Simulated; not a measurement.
Base system: SnO2 in the rutile structure (space group P4_2/mnm, No. 136; a = 4.828 Å, c = 3.238 Å).

Level of theory: PBE, no spin-orbit coupling.

Before the change:

- Electron mass: 0.16 mₑ along c, 0.17 mₑ across (at Γ)
- Valence-band top at Γ: 0.00, -0.74, -0.74 eV
- Gap character: direct at Γ
- Volume per atom: 12.58 Å³

Modification: a hydrostatic pressure of 30 GPa.

Question: How does this affect the electron mass, valence-band top at Γ, gap character and volume per atom?

Answer: The electron mass becomes 0.21 mₑ along c, 0.25 mₑ across (at Γ) (base: 0.16 mₑ along c, 0.17 mₑ across (at Γ)); the valence-band top at Γ (three highest levels, from the VBM) changes from 0.00, -0.74, -0.74 eV to 0.00, -0.81, -0.81 eV; the gap character remains direct at Γ; the volume per atom shrinks by 1.51 Å³ to 11.07 Å³.

Load acts through the strain it causes; cell and atoms are relaxed under it. Effective masses come from finite differences of ±0.01 Å⁻¹. Whether these cells are dynamically stable was not tested. The compressed cell keeps the rutile symmetry, although real SnO2 distorts to the CaCl2-type structure well below this pressure; that and other high-pressure phases were not computed.
